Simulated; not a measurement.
monolayer 1T HfS2 under biaxial strain, in the program (plane waves at 420 eV, PAW): atoms relaxed with PBE at each strain, HSE06 single points on those structures. Levels are read on the runs' k-meshes and count down from the vacuum level; no spin-orbit coupling.

```
CELL_PARAMETERS angstrom
      3.65157     0.00000     0.00000
     -1.82578     3.16235     0.00000
      0.00000     0.00000    22.00000
ATOMIC_POSITIONS crystal
  Hf 0.00000 0.00000 0.50000
  S  0.33333 0.66667 0.56574
  S  0.66667 0.33333 0.43426
```

| strain (%) | energy cost, PBE (eV a cell) | thickness (Å) | valence edge, PBE (eV) | conduction edge, PBE (eV) | valence edge, HSE06 (eV) | conduction edge, HSE06 (eV) |
|---|---|---|---|---|---|---|
| -4 | 0.118 | 3.02 | 6.05 | 5.29 | ? | 5.13 |
| -2 | 0.028 | 2.96 | ? | 5.19 | 6.88 | 5.01 |
| +0 | 0.000 | 2.89 | 6.41 | 5.10 | 7.06 | 4.91 |
| +2 | 0.026 | 2.83 | ? | 5.01 | 7.20 | ? |
| +4 | 0.100 | 2.75 | 6.65 | ? | 7.32 | 4.70 |
| +6 | 0.215 | 2.68 | 6.65 | 4.83 | 7.37 | 4.60 |

**Question.** Some entries are withheld; supply them.

**Answer.** 
- -4, valence edge, HSE06 (eV): 6.66
- -2, valence edge, PBE (eV): 6.24
- +2, valence edge, PBE (eV): 6.54
- +2, conduction edge, HSE06 (eV): 4.80
- +4, conduction edge, PBE (eV): 4.92

The program is an electronic-structure code.
